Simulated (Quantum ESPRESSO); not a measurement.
Quantum ESPRESSO 7.5 runs on several systems. Levels: (1) DFT, PBE, plane waves, SSSP 1.1.2 efficiency PBE; (2) DFT, PBE, plane waves, PseudoDojo 0.5 standard norm-conserving PBE (local tails restored to the Coulomb form). Common settings: task = scf, tprnfor = true, tstress = false, diagonalization = david (default), mixing_mode = plain (default), mixing_beta = 0.7 (default), mixing_ndim = 8 (default).

One run each, counts alone.

```
no.                                                                                                                                                    system                            kind  level  k_points  ecutwfc  ecutrho  occupations  smearing   degauss    conv_thr           cell edges (Å)  k-points computed  bands  electrons   layout  SCF iterations
---  --------------------------------------------------------------------------------------------------------------------------------------------------------  ------------------------------  -----  --------  -------  -------  -----------  --------  --------  ----------  -----------------------  -----------------  -----  ---------  -------  --------------
1                                                                                                                                     CsCl-type NiAl, 4 atoms                     metal, bulk    (1)   6×12×12    45 Ry   360 Ry     smearing        mv   0.02 Ry    4e-09 Ry              5.8×2.9×2.9                112     25         42  8 ranks              23
2                                                    diamond-structure Si with 2 Ge on Si sites (Si14Ge2), unrelaxed at the host's lattice constant, 16 atoms         group-14 elements, bulk    (1)     2×2×2    45 Ry   360 Ry     smearing  gaussian  0.005 Ry  1.6e-08 Ry              7.7×7.7×7.7                  4     50         84  8 ranks              11
3                                                                                                                      bcc W, atoms displaced (W10), 10 atoms                metal, long cell    (1)     4×4×1    45 Ry   360 Ry     smearing        mv   0.02 Ry    1e-08 Ry             3.2×3.2×15.8                 10     84        140  8 ranks              22
4                                                                                                                   WSe2 sheet, 1x1, atoms displaced, 3 atoms         compound, slab or sheet    (2)     6×6×1    86 Ry   344 Ry        fixed   not set   not set    3e-09 Ry  3.3×3.3×13.3, vacuum 10                 20     23         46  8 ranks              13
5                                     diamond-structure Si with 4 P on Si sites, atoms displaced (Si12P4), unrelaxed at the host's lattice constant, 16 atoms                  compound, bulk    (2)     3×3×3    44 Ry   176 Ry     smearing  gaussian  0.005 Ry  1.6e-08 Ry              7.7×7.7×7.7                 14     41         68  8 ranks              12
6    rock-salt NiO (type II order), antiferromagnetic, 4 atoms, spin-polarised from an antiferromagnetic start (nspin = 2, starting_magnetization ±0.2 on Ni)  compound, bulk, spin-polarised    (2)     5×5×5    98 Ry   392 Ry     smearing  gaussian  0.005 Ry    4e-09 Ry              5.1×5.1×5.1                 19     29         48  8 ranks              11
```

Changes, each made alone in every run:
A. diagonalization: david (default) → rmm-davidson; diago_rmm_ndim: 4 (default) → 2

Q: For which of these systems does each change cut the SCF iterations by over a quarter (and by three or more), and for which does it raise them so?

A: 
- A helps for no system and costs for 1, 3, 4, 6; within the bar: 2, 5.

| no. | before | A (ratio) |
|---|---|---|
| 1 | 23 | 31 (1.3) |
| 2 | 11 | 9 (0.82) |
| 3 | 22 | 33 (1.5) |
| 4 | 13 | 77 (5.9) |
| 5 | 12 | 13 (1.1) |
| 6 | 11 | 17 (1.5) |

Pairs with a ratio agree in their result (bars such as 1.0 meV/atom in energy, 0.020 μB/atom in absolute magnetization). An iteration's cost differs between solvers, so these counts don't give the time.
